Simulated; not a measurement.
A structure of monoclinic HfO2 strained to alpha cristobalite (strained as in a stack) off equilibrium:

```xyz
12
Lattice="5.0830 0.0000 0.0000 0.0000 5.0830 0.0000 -0.8846 0.0000 5.3292" Properties=species:S:1:pos:R:3 pbc="T T T"
Hf     0.7749     2.3236     3.7751
Hf     3.4235     2.7595     1.5541
Hf     2.9812     4.8651     4.2187
Hf     1.2172     0.2179     1.1105
O     -0.4095     0.8714     4.5219
O      4.6079     4.2116     0.8073
O      4.1656     3.4129     3.4720
O      0.0328     1.6701     1.8573
O      1.4193     3.7757     5.2048
O      2.7791     1.3074     0.1244
O      2.3368     1.2342     2.7890
O      1.8616     3.8489     2.5402
```

Computed with PBE (plane waves to 420 eV, PAW). Scalar-relativistic, without spin–orbit coupling. Its k-point mesh 6×5×5, Fermi–Dirac width 0.01 eV.

Q: What forces act on the atoms (eV/Å, in the order given), and what is the pressure?

A: 
```
atom      Fx      Fy      Fz
----  ------  ------  ------
Hf1    0.280   0.105   0.039
Hf2   -0.280  -0.105  -0.039
Hf3   -0.280   0.105  -0.039
Hf4    0.280  -0.105   0.039
O5    -0.012   0.024   0.094
O6     0.012  -0.024  -0.094
O7     0.012   0.024  -0.094
O8    -0.012  -0.024   0.094
O9    -0.204  -0.036  -0.035
O10    0.204   0.036   0.035
O11    0.204  -0.036   0.035
O12   -0.204   0.036  -0.035
```

Pressure: 7.88 GPa.
